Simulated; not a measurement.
Relaxed 32-atom cells of Zn(S,Se) in the zinc blende type, of low symmetry and near-random order, with the end members in the same type and cell. Gaps are over the mesh and listed points off it. Left out are ordered and sheared cells and those that changed their type; one cell stands for each fraction.

Computed with PBE (plane waves to 420 eV, PAW). No spin–orbit coupling; PBE gaps are too small against experiment.

| cell | fraction of Se | PBE gap (eV) |
|---|---|---|
| ZnS | 0 | 2.01 |
| Zn4S3Se | 0.2500 | withheld |
| Zn8S5Se3 | 0.3750 | 1.59 |
| Zn2SSe | 0.5000 | 1.48 |
| Zn4SSe3 | 0.7500 | 1.30 |
| ZnSe | 1 | 1.15 |

Fit y = y0 + (y1 − y0) x − b x (1 − x), with y0 and y1 the end rows to the rows shown by least squares, with x the second column and y the third, and predict the withheld row.

The fit gives b = 0.39, with a root-mean-square miss of 0.005 on the rows shown. At x = 0.2500 it predicts 1.72; the run gives 1.73, a miss of -0.01.
